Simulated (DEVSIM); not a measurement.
# abrupt CdTe p-n junction

Structure: abrupt CdTe p-n junction, at 300 K.

```tsv
layer (left to right)	material	thickness (μm)	Nd (cm⁻³)	Na (cm⁻³)	τn (s)	τp (s)
1	CdTe	280	-	1.1e17	5.6e-9	5.6e-9
2	CdTe	47.0	1.2e15	-	5.6e-9	5.6e-9
```

Left contact: ohmic. Right contact: ohmic. Voltage is applied to the left contact. Recombination: SRH at mid-gap, radiative. Mobility is constant in doping.

This is a model device: material constants are rounded textbook-type values typed into the input, and sizes, dopings and lifetimes were drawn at random. Values at 300 K.

```tsv
parameter	CdTe
gap (eV)	1.5
affinity (eV)	4.28
permittivity	10.2
Nc (cm⁻³)	8e17
Nv (cm⁻³)	1.8e19
μn (cm²/Vs)	1000
μp (cm²/Vs)	80
B (cm³/s)	1e-10
```

Simulated with DEVSIM: 1D drift-diffusion, Boltzmann statistics, complete ionisation; no tunnelling, impact ionisation, image-force lowering or self-heating.

```json
{
  "potential_step_across_the_device_at_zero_bias": "1.200 V",
  "largest_field_in_the_device_at_zero_bias": "27000 V/cm",
  "Dark forward voltage at 1 A/cm²": "1.094 V"
}
```

Dark forward current:

```tsv
V (V)	J (A/cm²)
0.05	1.4e-10
0.15	1.4e-9
0.25	1.1e-8
0.35	8.1e-8
0.45	6.0e-7
0.55	4.6e-6
0.65	3.6e-5
0.75	0.00031
0.85	0.0031
0.95	0.044
1.05	0.51
1.15	1.8
1.25	3.6
1.35	5.5
1.45	7.6
1.55	9.7
1.65	12
1.75	14
1.85	16
1.95	19
```

Small-signal capacitance in reverse bias (quasi-static):

| V (V) | C (nF/cm²) |
|---|---|
| -0.4 | 7.48 |
| -1 | 6.34 |
| -2 | 5.23 |
| -3 | 4.55 |
| -4 | 4.09 |
| -6 | 3.47 |
| -8 | 3.06 |
| -10 | 2.78 |
| -13 | 2.46 |
| -16 | 2.24 |
| -20 | 2.02 |
